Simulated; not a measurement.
## CoO: magnetic orders

Base system: CoO in the zinc blende structure (space group F-43m, No. 216; a = 4.5672 Å; ferromagnetic; a cell from a computed database, its experimental status unchecked).

Each order is relaxed in cell and atoms; arrows give the starting signs on the magnetic atoms.

Computed with PBEsol+U (U_eff on d states: Co 3.32 eV) (plane waves to 420 eV, PAW, without spin-orbit coupling).

Task: Only one of these has no band gap. Which?
(A) ↑↓ start, q = (0, 0, 1/2), 4 atoms
(B) non-magnetic
(C) ↑↓ start, q = (0, 1/2, 1/2), 4 atoms

Result: B, non-magnetic. Computed: non-magnetic: zero; ↑↓ start, q = (0, 1/2, 1/2), 4 atoms: 0.84 eV; ↑↓ start, q = (0, 0, 1/2), 4 atoms: 0.82 eV

Other magnetic orders, which the real material may have, were not ruled out. Stability against distortions was not tested. The base started in R3m and relaxed to F-43m at this level. Spin-polarised in the final run: base, ↑↓ start, q = (0, 1/2, 1/2), 4 atoms and ↑↓ start, q = (0, 0, 1/2), 4 atoms; the other runs are not. The U values are a database's picks, fitted on other projectors than the ortho-atomic ones used here. The gaps of the magnetic orders can change with the level of theory. The non-magnetic cell has an odd number of electrons, so without spin polarisation any band calculation leaves it without a gap.

The program is an electronic-structure code.
